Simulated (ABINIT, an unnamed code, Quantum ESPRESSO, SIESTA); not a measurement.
**Code comparison for NbN (Fm-3m, 2 atoms in the cell)**

Self-consistent single point.

```
CELL_PARAMETERS angstrom
      0.00000     2.21132     2.21132
      2.21132     0.00000     2.21132
      2.21132     2.21132     0.00000
ATOMIC_POSITIONS crystal
  Nb 0.50000 0.50000 0.50000
  N  0.00000 0.00000 0.00000
```

All programs got the same cell, k-point mesh and kind of occupations (in the unnamed code's words: kpoints.mp_grid.grid = 17 17 17; scf.occupations.method = fermi_dirac; scf.occupations.width = 0.1 eV); potentials, basis and cutoffs are each program's usual ones.

```
code                                                                                                                                model  pressure (GPa)  k-points       cutoff
----------------  -----------------------------------------------------------------------------------------------------------------------  --------------  --------  -----------
ABINIT                                                           PBE, norm-conserving pseudopotentials (PseudoDojo nc-sr-05 PBE standard)            0.15       165        84 Ry
Quantum ESPRESSO                                                                        PBE, SSSP 1.1.2 efficiency (PBE) pseudopotentials           -0.24       165        50 Ry
SIESTA            GGA PBE, numerical atomic orbitals DZP, PseudoDojo PBE standard norm-conserving potentials (rewritten from UPF to PSML)            4.92      2457  grid 400 Ry
unnamed                                                                                                                    PBE, PAW files           -0.40       165      default
```

The spread over the programs that give each value: pressure within 5.32 GPa.

The starting cell comes from a database of computed structures (which also holds hypothetical and non-ambient phases and stackings), without a prior relaxation at this level. Its lattice was rescaled by a random factor within 2.5 % of one. On the unnamed code's run: Spin polarisation is off.

Why do the programs differ, and what cannot be compared?

Differences of this kind can come from the potentials, where these differ, and from what each basis and cutoff leave unconverged. The zero of total energies and Fermi levels follows the potentials and each program's conventions, so they are not compared here. SIESTA uses small atom-centred bases, whose incompleteness enters pressures, forces and empty levels differently from a plane-wave cutoff. The unnamed code's pressure is given at a fixed set of plane waves, as the other plane-wave codes print theirs; with its correction for the finite basis it is -0.16 GPa (the shift of 0.24 GPa shows how far the cutoff is from converged). The programs reduce the same mesh by symmetry to different extents, which changes the work and not the result. In the pressure, SIESTA (by 5.17) lies more than 1 GPa from the median of the plane-wave programs.

Left out of this page: GPAW, Elk and FLEUR (not drawn, or without a comparable value).

The unnamed code is an electronic-structure program.

Keys are those of the unnamed code.
